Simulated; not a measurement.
## Cost against accuracy: basis.ecutwfc for a (001) slab of Sn (cut from a parent of space group no. 227; 4 atoms in the cell)

```
Sn
1.0
    4.63313     0.00000     0.00000
   -4.63313     4.63313     0.00000
    0.00000     0.00000    16.92750
Sn
4
Direct
  0.00000   0.00000   0.45148
  0.50000   0.00000   0.35445
  0.00000   0.50000   0.64555
  0.50000   0.50000   0.54852
```

Method of the run: PBE (plane waves, PAW).

Base settings: basis.ecutwfc = 420 eV; kpoints.mp_grid.grid = 10 10 1; hamiltonian.xc = pbe; hamiltonian.pseudopotentials = {kind: paw} (the program's default PAW files); scf.occupations.method = cold; scf.occupations.width = 0.2 eV.

Misses are taken against the tightest run, 840 eV, which need not be fully converged itself. The energy is the free energy per atom.

The count of work is k-points × plane waves × bands × iterations; it is no time, and leaves out set-up, grids and terms that scale otherwise. Core times come from one kind of shared machine and are given to one figure; runs under 30 s give none.

The starting cell comes from a database of computed structures (which also holds hypothetical and non-ambient phases and stackings), without a prior relaxation at this level. The slab is cut from that crystal, and its faces are unrelaxed. Its lattice was rescaled in the plane by a random factor within 2.5 % of one.

```tsv
basis.ecutwfc	energy less reference (meV/atom)	largest difference in the force on any atom (eV/Å)	count of work / reference	core time / reference (rough)
170 eV	18129.45	0.543	0.11	–
210 eV	3360.40	0.215	0.15	–
250 eV	546.34	0.091	0.18	–
295 eV	50.26	0.020	0.21	–
335 eV	5.14	0.005	0.25	0.2
380 eV	1.61	0.002	0.31	0.3
420 eV	0.86	0.001	0.35	0.3
485 eV	0.18	0.000	0.44	0.4
545 eV	0.10	0.000	0.52	0.5
630 eV	0.04	0.000	0.65	0.6
735 eV	0.02	0.000	0.82	0.8
840 eV	0.00	0.000	1.0	1
```

Coarsest setting among those run that, with all tighter ones, holds the energy within 20 meV/atom of the reference: 335 eV, off by 5.1 meV/atom; it needs 0.25 of the reference's count of work and about 0.2 of the reference's time.

Coarsest setting among those run that, with all tighter ones, holds the energy within 1 meV/atom of the reference: 420 eV, off by 0.86 meV/atom; it needs 0.35 of the reference's count of work and about 0.3 of the reference's time.

The step from 335 eV to 630 eV: it takes the miss in the energy from 5.1 to 0.04 meV/atom, for 2.6 times the count of work and roughly 2 times the time.

Keys are those of the program.
